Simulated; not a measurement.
Base system: WN (space group P-6m2, No. 187; a = 2.843 Å, c = 2.875 Å).

All numbers come from PBEsol, PAW, 420 eV (no spin-orbit coupling).

One change was made to it. Results:

```csv
quantity,base,after
shortest interatomic distance,2.182 Å,2.167 Å
c/a ratio,1.011,1.100
```

### Question
Which change produced these results?
A) N → Bi
B) W → Ru
C) N → B

### Answer
B, W → Ru. For comparison, the shortest interatomic distance in the other runs: N → B gives 2.267 Å; N → Bi gives 2.859 Å.

Stability against distortions was not tested. As relaxed here, RuN, WB and BiW are hypothetical phases, not in the database extracts checked. All final runs are without spin polarisation. An odd electron count without spin: RuN, WN, WB and BiW. BiW changed shape or symmetry markedly on relaxing and may have left the parent's structure type. BiW has a high density of states at the Fermi level and may be magnetic at this level.
